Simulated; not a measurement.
BeTe in the zinc blende type, held in plane at the (110) lattices named and relaxed along the normal at PBE; compressive side. Left out are strains over 5 %, unequal in-plane strains and gaps under 0.1 eV.

Methods: PBE (plane waves to 420 eV, PAW); HSE06 (plane waves to 420 eV, PAW). Geometries and values that name no level are of the first. Scalar-relativistic, without spin–orbit coupling; with elements this heavy it can move edges by tenths of an eV. HSE06 ran on meshes of its own (5×4×5); its edges and gaps are taken over the mesh and over extra points off it, mostly where PBE has its edges.

| in-plane lattice of | in-plane strain (%) | HSE06 gap (eV) |
|---|---|---|
| CuCl | -4.230 | 1.89 |
| ZnS | -3.890 | withheld |
| Si | -3.390 | 2.09 |
| GaP | -2.770 | 2.23 |
| AlP | -2.740 | 2.24 |

Problem. Fit y = a + b x to the rows shown by least squares, with x the second column and y the third, and predict the withheld row.

Solution. The fit gives a = 2.880 and b = 0.234, with a root-mean-square miss of 0.002 on the rows shown. At x = -3.890 it predicts 1.97; the run gives 1.97, a miss of 0.00.
